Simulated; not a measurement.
SiC under load (space group I-4m2), the program with PBEsol with spin-orbit coupling, rigid bands. Condition of this run: uniaxial stress zz = 1 GPa (compression positive) (the target of the relaxation). Band gap 1.20 eV, N_c = 7.00e18 cm⁻³ and N_v = 8.31e19 cm⁻³ at 300 K, conductivity masses along x (a = (0.00, 2.18, 2.17) Å; b = (2.18, 0.00, 2.17) Å; c = (2.18, 2.18, 0.00) Å) of 0.259 mₑ (electrons) and 0.710 mₑ (holes). Take k_BT = 0.02585 eV.

Problem. Find the intrinsic carrier density and the intrinsic Fermi level.

Solution. n_i = √(N_c N_v) exp(−E_g/2k_BT) = 2.41e19 × exp(−23.21) = 2.0e9 cm⁻³. The level lies (k_BT/2) ln(N_v/N_c) = 32 meV from mid-gap (positive towards the conduction band). Each 0.1 eV added to the gap lowers n_i by a factor of 6.9.

Problem. What thermal injection velocity √(2k_BT/πm) limits a ballistic channel along the direction named?

Solution. 1.06e7 cm/s for electrons and 6.39e6 cm/s for holes, a ratio of √(m_h/m_e) = 1.66, for dilute carriers.

Problem. What built-in voltage has an abrupt junction with N_A = 1e17 and N_D = 1e17 cm⁻³, all dopants ionised?

Solution. V_bi = E_g/e − (k_BT/e) ln(N_c N_v/(N_A N_D)) = 1.20 − 0.02585 × 10.97 = 0.92 V, for the computed gap.

Rigid bands with the computed gap; masses take one relaxation time for all states.
